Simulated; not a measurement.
Defect calculation: V_Cu+V_Al in CuAl2 (I4/mcm)

Level of theory: PBE, PAW (plane waves to 420 eV). Cell and caveats: 48-site cell; 4×4×4 shifted k-points; start: the Cu site; Al 2.59 Å away; no Hubbard U; finite-size errors of tenths of an eV; the relaxation kept the symmetry of the starting site; relaxed from one start, so a lower configuration may exist; flagged in the runs: a host that isn't quite at rest in this cell.

Neighbours after relaxation, in Å: of the emptied site: Cu 2.37, Cu 2.38, Al 2.50, Al 2.50, Al 2.50, Al 2.52, Al 2.53, Al 2.54 (the shell may go on); of the emptied site: Cu 2.58, Cu 2.61, Cu 2.61, Al 2.76, Al 2.77, Al 2.80.

Formation energies E_f are those of the neutral cell. Chemical conditions: Al-rich (Δμ(Al) = 0.00 eV, Δμ(Cu) = -0.48 eV; only phases computed here count, gases as isolated molecules at 0 K); Cu-rich (Δμ(Al) = -0.044 eV, Δμ(Cu) = -0.39 eV, bounded by AlCu (P-1); only phases computed here count, gases as isolated molecules at 0 K). Reference phases: Al: fcc Al, Cu: fcc Cu.

| charge | moment (μB) | largest move off a lattice site (Å) | E_f, Al-rich (eV) | E_f, Cu-rich (eV) |
|---|---|---|---|---|
| 0 | not spin-polarised | 0.13 | 1.92 | 1.96 |

Flagged in the runs: a host that isn't quite at rest in this cell.

All states together cost roughly 40 core-minutes.
